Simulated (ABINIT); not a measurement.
# σyy against uniaxial strain in zinc-blende GaN (space group 216): C12 (ABINIT, PBEsol)

```
CELL_PARAMETERS angstrom
      0.00000     2.24983     2.24983
      2.21609     0.00000     2.24983
      2.21609     2.24983     0.00000
ATOMIC_POSITIONS crystal
  Ga 0.00000 0.00000 0.00000
  N  0.75000 0.75000 0.75000
```

Method of the run: PBEsol, norm-conserving pseudopotentials (PseudoDojo nc-sr-04 PBEsol standard) (plane waves; ABINIT 10.0.3). Settings: pseudos = [Ga.upf, N.upf]; ecut = 55 Ha; ixc = -116133; occopt = 3; tsmear = 0.01 eV; ngkpt = 14 14 14; nshiftk = 1; shiftk = 0 0 0; potentials = PseudoDojo nc-sr-04 PBEsol standard; nband = 14; kptopt = 1; nstep = 60; tolvrs = 1e-10. The cell above is the first row's. The rows stretch one cube axis (x) by the strain ε and hold the other two. Stress is positive in tension. In all rows fractional positions and the k mesh are held.

```csv
ε (%),σyy (GPa)
-1.5,?
-1.0,-1.49
-0.5,-0.71
0.0,0.04
0.5,0.76
1.0,1.45
1.5,2.12
2.0,2.76
```

Fit σyy of the 7 rows that show it with a parabola. Least squares gives σyy = 0.038 + 1.4710·ε - 0.0552·ε². Residuals (row less fit): -0.002, 0.001, 0.002, 0.000, -0.004, 0.000, 0.001; standard error 0.002 (degrees of freedom: 4). The slope at ε = 0, 1.4710 GPa per cent, gives C12 ≈ 100 × 1.4710 = 147 GPa, for the static lattice.

### Question
What does the fit predict for σyy at ε = -1.5, and how far is the calculated value from it?

### Answer
σyy = 0.038 + 1.4710 × (-1.5) - 0.0552 × (-1.5)² = -2.293 GPa. The calculation gives -2.29 GPa, which the fit meets to the printed digits. The row lies outside the fitted rows, so this is an extrapolation.

Carrying the step between the two nearest rows on in a straight line would have given -2.27, off by 0.02; series whose last step already gives the withheld value aren't shown. The reference cell has the volume at which an earlier scan in this program and functional put its minimum by a fit. This is a metastable polymorph. The runs keep the symmetry of the cell, so they don't test it for distortions. The unstrained cell stands at a pressure of -0.04 GPa, and the constants belong to that pressure. By symmetry this strain leaves no force on the atoms; the largest in the rows is 0.000 eV/Å. Cutoffs and mesh are single choices, not tested for convergence of this quantity. Series with a scatter that would blur these digits, or in which a gap closes, are not shown. Strain series were run only where this level's volume lies within 10 % of a first guess from the measured size.
